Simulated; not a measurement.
Element substitutions in PbS

The reference is PbS in the rock salt structure (space group Fm-3m, No. 225; a = 5.903 Å).

Each row replaces one element on all its sites; cell and atoms are relaxed.

All numbers come from Kohn–Sham DFT with the PBEsol functional, run with PAW and 420 eV plane waves, no spin-orbit coupling.

Before the change:

| Item | Value |
|---|---|
| Volume per atom | 25.71 Å³ |

**Question.** The aim is a volume per atom between 19.22 Å³ and 21.00 Å³. Which of these changes reaches it?
A) S → Te
B) Pb → Hg
C) Pb → Pt

**Answer.** B, Pb → Hg. It gives 20.25 Å³; Pb → Pt gives 15.40 Å³; S → Te gives 33.42 Å³. Changes not listed may reach it too

No phonon test of stability was made. As relaxed here, PtS is a hypothetical phase, not in the database extracts checked. For HgS in this form, whether it has been made was not checked. All final runs are without spin polarisation. This is not the structure that HgS has at room temperature and ambient pressure.
